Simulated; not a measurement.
**What uniaxial strain ε_zz = +3.00 % does to PbF2**

The reference is PbF2 in the fluorite structure (space group Fm-3m, No. 225; a = 6.001 Å). Axes: x, y, z lie along the cube axes.

Perturbation: uniaxial strain ε_zz = +3.00 %, all other strain components held at zero; the atoms relax in the strained cell.

Method: PBE, no SOC. k-mesh 10×10×10 (Γ-centred); smearing 0.05 eV (Fermi–Dirac).

* **Volume per atom**: 18.55 Å³ (base 18.01 Å³)
* **Space group**: I4/mmm (No. 139) (base Fm-3m (No. 225))
* **Shortest interatomic distance**: 2.625 Å (base 2.598 Å)
* **Energy relative to the base (free energy F)**: +5.0 meV/atom
* **Band gap**: 4.35 eV (base 4.42 eV)
* **Gap character**: indirect, S → X
* **Smallest direct gap**: 4.52 eV (base 4.56 eV)
* **Electron mass**: 2.7 mₑ along k, 0.51 mₑ across (at X) (base 2.5 mₑ along k, 0.51 mₑ across (at X))
* **Valley order (the lowest conduction-band minima on the path, energy above the VBM, named in the base's zone)**: X along [100] 4.35 eV; X along [001] 4.44 eV; L along [1-11] 4.98 eV; a point along [1-10], about 0.6 Å⁻¹ from Γ 5.25 eV (base X along ⟨100⟩ 4.42 eV; L along ⟨111⟩ 5.03 eV; a point along ⟨110⟩, about 0.6 Å⁻¹ from Γ 5.40 eV)
* **Stress (xx, yy, zz, yz, xz, xy; compression positive)**: (-1.31, -1.31, -2.93, 0.00, 0.00, 0.00) GPa

Final structure:

```
PbF2
1.0
    0.00000     3.00037     3.09038
    3.00037     0.00000     3.09038
    3.00037     3.00037     0.00000
Pb F
1 2
Direct
  0.00000   0.00000   0.00000
  0.25000   0.25000   0.25000
  0.75000   0.75000   0.75000
```

Cost of the whole job for the changed cell (relaxation, final SCF and bands): very roughly 19 core-seconds.

With Pb present, leaving out spin-orbit coupling can change the band edges. Masses are band curvatures over ±0.01 Å⁻¹ around the edge. Along k means along the line from Γ to the band edge. Stability against distortions was not tested. k-point labels follow each cell's own Brillouin zone.
